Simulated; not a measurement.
Substrate model: wurtzite AlN(10-10), 3x2 cell, 3 double layers, lowest double layer fixed; cell 9.3 x 10.0 Å; about 6 Å thick over its heavy atoms, 24 atoms held. Calculation: PBE-D3(BJ) (plane waves to 420 eV, PAW). k mesh 1 x 1 x 1. The slab states were run without spin polarisation. Slab thickness, cell and mesh are as stated and are not converged limits. Energies are static: no zero-point or thermal part. Relaxed states are local minima reached from one prepared geometry each.

One H2 a cell is brought to wurtzite AlN(10-10). Relaxed result near the molecule:

```
atom     x (Å)  y (Å)  z (Å)
------  ------  -----  -----
N(0)     0.004  1.874  7.233
Al(2)    1.566  2.443  6.437
N(3)     1.555  4.339  6.361
N(12)    0.004  6.833  7.230
Al(13)   0.004  5.062  7.062
Al(50)  -1.557  2.443  6.436
N(51)   -1.547  4.339  6.359
H(a0)    0.002  3.532  8.584
H(a1)    0.001  4.235  8.948
```

Q: What is the adsorption energy against the free H2 and the slab before, and how much of it is dispersion?

A: -0.31 eV (negative: bound); the D3 term gives -0.13 eV of it. Its closest contact to the surface is H(a1) to Al(13) at 2.06 Å.
